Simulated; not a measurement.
Base system: PbTiO$_{3}$ (space group P4mm, No. 99; a = 3.860 Å, c = 4.260 Å). Axes: x, y, z lie along a, b, c of the conventional cell.

One thing is altered: uniaxial stress, 1 GPa tension along z; all other stress components relax to zero.

Computed with PBEsol (PAW, no spin-orbit coupling).

Base, band edges from the VBM (valence, conduction): A -0.60, 3.26; M -0.58, 3.05; R -0.99, 3.01; X 0.00, 2.89; Z -0.66, 1.70; Γ -1.46, 1.70 eV.

### Question
Give the band edges at the high-symmetry points of the new zone, measured from its valence-band maximum.

### Answer
```csv
point,valence edge (eV),conduction edge (eV)
Γ,-1.39,1.79
X,0.00,2.80
M,-0.54,2.72
Z,-1.28,1.79
R,-0.95,2.98
A,-0.55,2.93
```

The gap is 1.79 eV, indirect, X → Z.

With Pb present, leaving out spin-orbit coupling can change the band edges. Load acts through the strain it causes; cell and atoms are relaxed under it. Stability under load was not tested beyond the relaxation. All final runs are without spin polarisation.
